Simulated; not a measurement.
```
CELL_PARAMETERS angstrom
      4.34256     0.00000     0.00000
      0.00000     4.34256     0.00000
      2.17128    -2.17128     3.11914
ATOMIC_POSITIONS crystal
  Sn 0.00000 0.00000 0.00000
  Te 0.50000 0.50000 0.00000
```

No spin polarisation.

The values are results of an electronic-structure code, LDA, PAW, cutoff 420 eV, no spin-orbit coupling, not measurements. k-mesh 9×9×9 (Γ-centred); smearing 0.05 eV (Fermi–Dirac).

**Question.** What is the computed mean in-plane stress (compression positive)?

**Answer.** +2.5 GPa.

**Question.** Predict the space group.

**Answer.** I4/mmm (No. 139).

The cells carry an imposed strain or load. No phonon test of stability was made. The cell was made from SnTe in the rock salt structure (space group Fm-3m, No. 225) by this change: biaxial strain −1.50 %, plane normal [001], relaxed out of plane.
